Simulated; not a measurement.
# Alloy series in InSb

Consider InSb in the zinc blende structure (space group F-43m, No. 216; a = 6.6350 Å).

The other end (x = 1) is NbIn in the zinc blende structure (space group F-43m, No. 216; a hypothetical phase, not in the database extracts checked): 31.33 Å³/atom, gap zero; this end may not be an ambient phase.

Nb replaces a fraction x of Sb; each row is one arrangement (x, atoms in the cell, starting space group or random), fully relaxed.

Method: PBE (PAW, no SOC), earlier PAW set.

Notes on the quantities. mixing energy: to 0.01 eV only: unlike meshes or grids; against an end that may be hypothetical; deviation of the volume from the linear: Vegard-type) interpolation.

| variant | shortest interatomic distance | density | mixing energy | deviation of the volume from the linear |
|---|---|---|---|---|
| base | 2.873 Å | 5.38 g/cm³ | – | – |
| x(Nb) = 0.25, 8 atoms, Pmm2 | 2.818 Å | 5.25 g/cm³ | +0.12 eV/atom | +2.9 % |
| x(Nb) = 0.25, 8 atoms, R3m | 2.830 Å | 5.32 g/cm³ | +0.08 eV/atom | +1.7 % |
| x(Nb) = 0.333, 6 atoms, I-4m2 | 2.827 Å | 5.24 g/cm³ | +0.14 eV/atom | +3.4 % |
| x(Nb) = 0.75, 8 atoms, R3m | 2.762 Å | 6.63 g/cm³ | -1.01 eV/atom | -17.5 % |

Each cell is one ordered arrangement of few atoms, which overstates ordering effects compared with a random alloy. With Sb present, leaving out spin-orbit coupling can change the band edges. No phonon test of stability was made. All final runs are without spin polarisation. NbIn4Sb3, NbIn, NbIn3Sb2 and Nb3In4Sb have a high density of states at the Fermi level and may be magnetic at this level. Under x(Nb) = 0.75, 8 atoms, R3m the cell changed shape so far that it is another structure. The zero or small gap of InSb and NbIn4Sb3 can change with the level of theory.
